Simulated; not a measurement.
Start from Cu$_{3}$N (space group Pm-3m, No. 221; a = 3.7649 Å).

The other end (x = 1) is Zn₃N (space group Pm-3m, No. 221; a hypothetical phase, not in the database extracts checked): 16.82 Å³/atom, gap zero; this end may not be an ambient phase.

All numbers come from an electronic-structure code, PBEsol, PAW, cutoff 420 eV, without spin-orbit coupling.

For the base:

| Item | Value |
|---|---|
| Shortest interatomic distance | 1.882 Å |

Now apply this change: Zn replaces 50.0 % of the Cu, ordered in a cell of 8 atoms (starting symmetry Cmmm) and fully relaxed.

Starting cell:

```
Zn3Cu3N2
1.0
   -3.92176     0.00000     0.00000
    0.00000    -3.92176    -3.92176
    0.00000    -3.92176     3.92176
N Zn Cu
2 3 3
Direct
  0.00000   0.00000   0.00000
  0.00000   0.50000   0.50000
  0.50000   0.00000   0.00000
  0.50000   0.50000   0.50000
  0.00000   0.75000   0.25000
  0.00000   0.25000   0.75000
  0.00000   0.75000   0.75000
  0.00000   0.25000   0.25000
```

Question: What does the calculation give for the mixing energy, deviation of the volume from the linear and shortest interatomic distance after the change?

Answer: The mixing energy comes out as -0.12 eV/atom (to 0.01 eV only: unlike meshes or grids) (against an end that may be hypothetical); the deviation of the volume from the linear (Vegard-type) interpolation is -1.5 %; the shortest interatomic distance shrinks by 0.055 Å (1.882 Å → 1.827 Å).

The relaxation rebuilds the Cu3N-type framework: one Zn in three loses its N neighbours and sits among metal atoms, and each N keeps five close metal neighbours instead of six. The mixing energy, volume and distance belong to this rebuilt structure, not to a simple substitution on the Cu3N framework.

These are small ordered cells, not random alloys; other orderings at the same x differ. Stability against distortions was not tested. The final runs are not spin-polarised. An odd electron count without spin: Zn3Cu3N2 and Zn3N. Zn3N has a high density of states at the Fermi level and may be magnetic at this level. Gaps under 0.05 eV, about the width of the smearing, are given as zero. A zero or small gap of Cu3N can be the functional's error rather than a property of the material.
